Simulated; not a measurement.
Base system: GeF4 (space group I-43m, No. 217; a = 5.629 Å).

The values are results of PBEsol, no spin-orbit coupling, earlier PAW set, not measurements.

Before the change:

```
Item                                 Value
-----------------------------  -----------
Width of the top valence band      0.38 eV
Lattice parameter a            10.637 bohr
Band gap                           5.68 eV
```

The change: cell and atoms relaxed at a pressure of 3 GPa.

Task: Predict the new width of the top valence band, lattice parameter a and band gap.

Result: The width of the top valence band grows by 0.20 eV, from 0.38 eV to 0.58 eV; the lattice parameter a falls by 0.895 bohr to 9.742 bohr; the band gap drops by 0.53 eV, from 5.68 eV to 5.15 eV.

Load acts through the strain it causes; cell and atoms are relaxed under it. Stability against distortions was not tested.
